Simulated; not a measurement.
## GaMo₄S₈ (space group F-43m, No. 216)

```
CELL_PARAMETERS angstrom
      0.00000     4.83254     4.83254
      4.83254     0.00000     4.83254
      4.83254     4.83254     0.00000
ATOMIC_POSITIONS crystal
  Ga 0.50000 0.50000 0.50000
  Mo 0.30807 0.89731 0.89731
  Mo 0.89731 0.89731 0.89731
  Mo 0.89731 0.89731 0.30807
  Mo 0.89731 0.30807 0.89731
  S  0.63632 0.09104 0.63632
  S  0.09104 0.63632 0.63632
  S  0.63632 0.63632 0.63632
  S  0.63632 0.63632 0.09104
  S  0.13474 0.59577 0.13474
  S  0.59577 0.13474 0.13474
  S  0.13474 0.13474 0.13474
  S  0.13474 0.13474 0.59577
```

Computed with PBEsol (PAW; 420 eV plane waves; no spin-orbit coupling). k-mesh 7×7×7 (Γ-centred); smearing 0.05 eV (Fermi–Dirac).

```yaml
volume_per_atom: 17.36 Å³
density: 5.22 g/cm³
band_gap: zero
total_energy: -2340.266 eV/atom (σ→0; compares only within this code and set-up)
```

Whether these cells are dynamically stable was not tested. The final runs are not spin-polarised. With an odd electron count per cell, GaMo₄S₈ can't show a gap without spin, so the zero gap here doesn't show that it is a metal: the real compound is a semiconductor with magnetic Mo₄ clusters, ferromagnetic at low temperature. No magnetic state was tried.
